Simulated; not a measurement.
cubic perovskite KTaO3, (001) cell, strained to SrHfO3 (untilted and non-polar, as the cell's symmetry holds it, where a distortion can lie lower; held in plane at the lattice of SrHfO3): strain +3.13 and +3.13 % in plane, -1.05 % along the normal after relaxing.

```yaml
crystal:
  lattice:
    - [4.15038, 0.00000, 0.00000]
    - [0.00000, 4.15038, 0.00000]
    - [0.00000, 0.00000, 3.98244]
  atoms:
    - { symbol: K, position: [0.00000, 0.00000, 0.00000] }
    - { symbol: O, position: [0.50000, 0.50000, 0.00000] }
    - { symbol: Ta, position: [0.50000, 0.50000, 0.50000] }
    - { symbol: O, position: [0.50000, 0.00000, 0.50000] }
    - { symbol: O, position: [0.00000, 0.50000, 0.50000] }
```

Methods: PBE (plane waves to 420 eV, PAW); r2SCAN (plane waves to 500 eV, PAW); HSE06 (plane waves to 420 eV, PAW). Geometries and values that name no level are of the first. No spin–orbit coupling; the runs are not spin-polarised; PBE gaps are too small against experiment. Its k-point mesh 8×8×8, Fermi–Dirac width 0.01 eV. HSE06 ran on meshes of its own (5×5×5); its edges and gaps are taken over the mesh and over extra points off it, mostly where PBE has its edges.

All levels ran on one geometry.

```csv
level,mesh,gap (eV),valence edge over the mean potential (eV),conduction edge (eV)
PBE,8×8×8,1.96,3.36,5.32
r2SCAN,8×8×8,2.33,2.99,5.31
HSE06,5×5×5,3.22,2.29,5.51
```
